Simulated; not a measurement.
## A computed series for TiSi2: response to strain and stress

The parent structure is TiSi2 (space group Fddd, No. 70; a = 4.806 Å, b = 8.265 Å, c = 8.565 Å). Axes: x, y, z lie along a, b, c of the conventional cell.

Strains are applied to the cell and any free atomic positions relax; under stress the whole cell relaxes.

All numbers come from Kohn–Sham DFT with the PBE functional, run with PAW and 420 eV plane waves, spin-orbit coupling left out.

Candidates:
(a) uniaxial stress, 2 GPa compression along x
(b) isotropic strain −5.34 %
(c) strain tensor (xx, yy, zz, yz, xz, xy) = (−0.51, +1.13, −0.09, +0.75, +2.19, −1.65) %

Notes on the quantities. energy relative to the base: free energy F.

Problem. Order them by energy relative to the base, lowest first.

Solution. (a) uniaxial stress, 2 GPa compression along x (+0.6 meV/atom), (c) strain tensor (xx, yy, zz, yz, xz, xy) = (−0.51, +1.13, −0.09, +0.75, +2.19, −1.65) % (+17 meV/atom), (b) isotropic strain −5.34 % (+195 meV/atom)

Without a gap, meshes like the base's 13×13×13 leave anisotropic stresses uncertain by several tenths of a GPa, and small strain energies with them. Beyond what the load breaks, stability against distortions was not tested. All final runs are without spin polarisation.
